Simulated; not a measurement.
Start of a relaxation of (Ga,W)N alloy cell GaW3N4 (rock salt start), prepared with a machine-learned potential:

```
CELL_PARAMETERS angstrom
      0.28893     4.67882     4.27682
      4.68992    -0.11184     4.67571
      4.29894     4.68716     0.28407
ATOMIC_POSITIONS crystal
  W  0.96874 0.98963 0.98467
  Ga 0.97813 0.91784 0.47364
  W  0.03465 0.49820 0.01158
  W  0.06834 0.45357 0.56793
  Ga 0.48316 0.11767 0.98640
  W  0.49101 0.99390 0.46508
  W  0.56801 0.46755 0.06751
  W  0.50999 0.49513 0.53845
  N  0.24491 0.30122 0.26027
  N  0.27991 0.18758 0.78216
  N  0.20515 0.74374 0.19804
  N  0.18034 0.81510 0.67803
  N  0.79086 0.23758 0.29681
  N  0.76022 0.30008 0.74587
  N  0.73639 0.73756 0.23992
  N  0.70019 0.74365 0.70363
```

Level of theory: PBE (plane waves to 420 eV, PAW). Scalar-relativistic, without spin–orbit coupling. Its k-point mesh 5×5×5, Fermi–Dirac width 0.05 eV.

Held fixed: nothing of the cell; free forces relaxed under 0.03 eV/Å.

**Question.** What does it relax into, and how much energy is released?

**Answer.** The energy falls by 3.698 eV, and the end has space group Pm.

```
CELL_PARAMETERS angstrom
      0.15597     4.99464     4.20186
      4.28239     0.05526     4.28442
      4.19980     4.99640     0.15995
ATOMIC_POSITIONS crystal
  W  0.97202 0.07326 0.97224
  Ga 0.00356 0.95302 0.50357
  W  0.04963 0.49623 0.04966
  W  0.00204 0.47868 0.50199
  Ga 0.50354 0.95306 0.00352
  W  0.47226 0.07323 0.47203
  W  0.50190 0.47881 0.00193
  W  0.54963 0.49623 0.54964
  N  0.26276 0.20460 0.26275
  N  0.30156 0.22583 0.80155
  N  0.20545 0.77545 0.20543
  N  0.20296 0.79286 0.70296
  N  0.80159 0.22581 0.30162
  N  0.76274 0.20464 0.76273
  N  0.70291 0.79284 0.20295
  N  0.70544 0.77545 0.70544
```
